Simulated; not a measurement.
**What biaxial strain +1.53 %, plane normal [001], relaxed out of plane does to Ge**

Base system: Ge in the diamond structure (space group Fd-3m, No. 227; a = 5.762 Å). Axes: x, y, z lie along the cube axes.

Perturbation: biaxial strain +1.53 %, plane normal [001], relaxed out of plane (Cartesian); in-plane vectors clamped, the third vector and the atoms free.

Calculations: Kohn–Sham DFT with the PBE functional, run with PAW and 420 eV plane waves, scalar-relativistic without spin-orbit coupling, earlier PAW set. k-mesh 14×14×14 (Γ-centred); smearing 0.05 eV (Fermi–Dirac).

The volume per atom grows by 0.468 Å³ to 24.38 Å³ and the space group changes from Fd-3m (No. 227) to I4_1/amd (No. 141). The shortest interatomic distance increases by 0.017 Å (2.495 Å → 2.512 Å) and the energy rises by 3.8 meV/atom. The pressure (mean of the normal stresses, compression positive) goes from zero to -1.1 GPa and the band gap remains zero. The out-of-plane strain is -1.09 % (rough).

Final structure (turned so that z lies along the plane normal):

```xyz
2
Lattice="4.1368 0.0000 0.0000 0.0000 4.1368 0.0000 2.0684 -2.0684 2.8496" Properties=species:S:1:pos:R:3 pbc="T T T"
Ge     4.1368     0.0000     2.8496
Ge     2.0684     0.0000     1.4248
```

Cost of the whole job for the changed cell (relaxation, final SCF and bands): about 50 core-seconds (a rough figure).

Without a gap, meshes like the base's 14×14×14 leave anisotropic stresses uncertain by several tenths of a GPa, and small strain energies with them. No phonon test of stability was made. A zero or small gap of Ge can be the functional's error rather than a property of the material.
